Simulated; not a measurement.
One system, several functionals: KCl (rock salt), {111} plane, cut in the gap of 1.84 Å between Cl and K layers, slip along 1/2<112>

Plane waves (420 eV; r2SCAN 500 eV), PAW. Every level runs on PBE's geometry and lattice, references too; where a level's own lattice differs, its energies carry a bias. One fault in a tilted cell, atoms relaxed along the normal alone, height held. The relaxation kept the symmetry of its start, so a lower minimum of less symmetry isn't excluded. Γ-centred 7×7×1 mesh, Fermi-Dirac smearing of 0.05 eV. Scalar-relativistic, no spin-orbit coupling.

```json
[
 {"level": "LDA", "highest fault energy of the shifts 1/6, 1/3, 1/2 and 2/3 (J/m²)": "0.31", "pressure of the bulk reference at PBE's lattice (GPa)": "-2.5", "cost of a single point against PBEsol's (rough)": "0.9"},
 {"level": "PBEsol", "highest fault energy of the shifts 1/6, 1/3, 1/2 and 2/3 (J/m²)": "0.39", "pressure of the bulk reference at PBE's lattice (GPa)": "-1.0", "cost of a single point against PBEsol's (rough)": "1"},
 {"level": "PBE", "highest fault energy of the shifts 1/6, 1/3, 1/2 and 2/3 (J/m²)": "0.47", "pressure of the bulk reference at PBE's lattice (GPa)": "0.0", "cost of a single point against PBEsol's (rough)": "like PBEsol"},
 {"level": "r2SCAN", "highest fault energy of the shifts 1/6, 1/3, 1/2 and 2/3 (J/m²)": "0.49", "pressure of the bulk reference at PBE's lattice (GPa)": "-0.7", "cost of a single point against PBEsol's (rough)": "2"}
]
```
